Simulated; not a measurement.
Start of a relaxation of fcc Cu (1 1 1) on antifluorite Mg2Si (1 1 1) (film strained to the substrate, started from cuts of the bulks and a machine-learned relaxation; slabs Mg8Si4 and Cu15, which can lie off the formulas), prepared with a machine-learned potential:

```yaml
crystal:
  lattice:
    - [4.49948, 0.00000, 0.00908]
    - [-2.24974, 3.89666, -0.05883]
    - [-2.00989, 1.24094, 23.88075]
  atoms:
    - { symbol: Mg, position: [0.63989, 0.21639, 0.05137] }
    - { symbol: Mg, position: [0.32615, 0.54498, 0.10090] }
    - { symbol: Mg, position: [0.02536, 0.88983, 0.17175] }
    - { symbol: Mg, position: [0.72317, 0.21718, 0.25241] }
    - { symbol: Mg, position: [0.41854, 0.53563, 0.33369] }
    - { symbol: Mg, position: [0.11040, 0.84953, 0.41412] }
    - { symbol: Mg, position: [0.79815, 0.16968, 0.48516] }
    - { symbol: Mg, position: [0.47930, 0.49205, 0.53384] }
    - { symbol: Si, position: [0.97376, 0.87881, 0.05395] }
    - { symbol: Si, position: [0.37564, 0.55307, 0.21637] }
    - { symbol: Si, position: [0.76342, 0.19249, 0.36960] }
    - { symbol: Si, position: [0.14773, 0.82541, 0.53098] }
    - { symbol: Cu, position: [0.97940, 0.96622, 0.61429] }
    - { symbol: Cu, position: [0.64874, 0.27957, 0.62304] }
    - { symbol: Cu, position: [0.30311, 0.63121, 0.62193] }
    - { symbol: Cu, position: [0.01081, 0.27357, 0.70693] }
    - { symbol: Cu, position: [0.68058, 0.61778, 0.70552] }
    - { symbol: Cu, position: [0.33778, 0.94435, 0.70738] }
    - { symbol: Cu, position: [0.03540, 0.59217, 0.79239] }
    - { symbol: Cu, position: [0.70331, 0.92704, 0.79244] }
    - { symbol: Cu, position: [0.37480, 0.26375, 0.79241] }
    - { symbol: Cu, position: [0.06969, 0.92038, 0.87733] }
    - { symbol: Cu, position: [0.74094, 0.24896, 0.87946] }
    - { symbol: Cu, position: [0.39682, 0.57684, 0.87847] }
    - { symbol: Cu, position: [0.10314, 0.24311, 0.97026] }
    - { symbol: Cu, position: [0.76873, 0.59124, 0.96283] }
    - { symbol: Cu, position: [0.41567, 0.89142, 0.96280] }
```

The numbers are results of PBE (plane waves to 420 eV, PAW), not measurements. Scalar-relativistic, without spin–orbit coupling; the runs are not spin-polarised. Its k-point mesh 8×8×1, Fermi–Dirac width 0.05 eV.

Held fixed: cell quantities a, b, gamma; free forces relaxed under 0.04 eV/Å.

Task: What does it relax into, and how much energy is released?

Result: The energy falls by 0.299 eV, and the end has space group P1.

```yaml
crystal:
  lattice:
    - [4.49922, 0.00092, 0.04956]
    - [-2.24916, 3.89466, -0.14709]
    - [-1.79493, 0.82523, 24.01337]
  atoms:
    - { symbol: Mg, position: [0.72522, 0.23564, 0.05197] }
    - { symbol: Mg, position: [0.40746, 0.56716, 0.10420] }
    - { symbol: Mg, position: [0.09527, 0.89823, 0.17638] }
    - { symbol: Mg, position: [0.78698, 0.22982, 0.25398] }
    - { symbol: Mg, position: [0.48088, 0.56173, 0.33128] }
    - { symbol: Mg, position: [0.17430, 0.89460, 0.40887] }
    - { symbol: Mg, position: [0.86854, 0.22984, 0.48106] }
    - { symbol: Mg, position: [0.55321, 0.56330, 0.53341] }
    - { symbol: Si, position: [0.05892, 0.90082, 0.05576] }
    - { symbol: Si, position: [0.44120, 0.56427, 0.21647] }
    - { symbol: Si, position: [0.82731, 0.22764, 0.36878] }
    - { symbol: Si, position: [0.22036, 0.89748, 0.52950] }
    - { symbol: Cu, position: [0.93633, 0.91599, 0.61898] }
    - { symbol: Cu, position: [0.58631, 0.22718, 0.62068] }
    - { symbol: Cu, position: [0.24890, 0.57755, 0.62043] }
    - { symbol: Cu, position: [0.95124, 0.23552, 0.70574] }
    - { symbol: Cu, position: [0.62031, 0.57431, 0.70479] }
    - { symbol: Cu, position: [0.28437, 0.90527, 0.70819] }
    - { symbol: Cu, position: [0.98052, 0.56840, 0.79257] }
    - { symbol: Cu, position: [0.64927, 0.90559, 0.79275] }
    - { symbol: Cu, position: [0.31917, 0.24336, 0.79268] }
    - { symbol: Cu, position: [0.01016, 0.90270, 0.87712] }
    - { symbol: Cu, position: [0.67521, 0.23379, 0.88046] }
    - { symbol: Cu, position: [0.34220, 0.57042, 0.87965] }
    - { symbol: Cu, position: [0.04354, 0.23007, 0.96551] }
    - { symbol: Cu, position: [0.70695, 0.58054, 0.96481] }
    - { symbol: Cu, position: [0.35632, 0.89143, 0.96559] }
```
